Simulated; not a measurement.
How far PBE and r2SCAN part for Na, strain tensor (xx, yy, zz, yz, xz, xy) = (+1.12, +1.28, −2.64, −0.92, +0.54, −0.70) %

The parent structure is Na in the bcc (W type) structure (space group Im-3m, No. 229; a = 4.200 Å; relaxed with 0.1 eV smearing). Axes: x, y, z lie along the cube axes.

(Cell as relaxed with PBE.)

Levels (PAW, earlier PAW set): PBE (420 eV, no spin-orbit coupling); r2SCAN (500 eV, no spin-orbit coupling).

Each level relaxes its own structure.

```csv
base,PBE,r2SCAN
volume per atom,37.03 Å³,37.74 Å³
lattice parameter a,4.200 Å,4.226 Å
band gap,zero,zero
```

One thing is altered: strain tensor (xx, yy, zz, yz, xz, xy) = (+1.12, +1.28, −2.64, −0.92, +0.54, −0.70) %; the atoms relax in the strained cell.

| quantity | PBE | r2SCAN |
|---|---|---|
| stress (xx, yy, zz, yz, xz, xy; compression positive) | (0.0, 0.0, 0.1, 0.1, -0.1, 0.1) GPa | ___ |
| energy relative to the base (free energy F) | +0.7 meV/atom | ___ |
| shortest interatomic distance | 3.609 Å | ___ |

Question: Predict the r2SCAN column.

Answer: 
- stress (xx, yy, zz, yz, xz, xy; compression positive), r2SCAN: (0.0, 0.0, 0.1, 0.1, -0.1, 0.1) GPa
- energy relative to the base (free energy F), r2SCAN: +0.7 meV/atom
- shortest interatomic distance, r2SCAN: 3.631 Å

PBE's shortest interatomic distance lies 0.0228 Å below r2SCAN's (0.6 %); the two agree on the stress and energy relative to the base. Neither level is exact; r2SCAN is the comparison here, not a measurement.

No phonon test of stability was made.
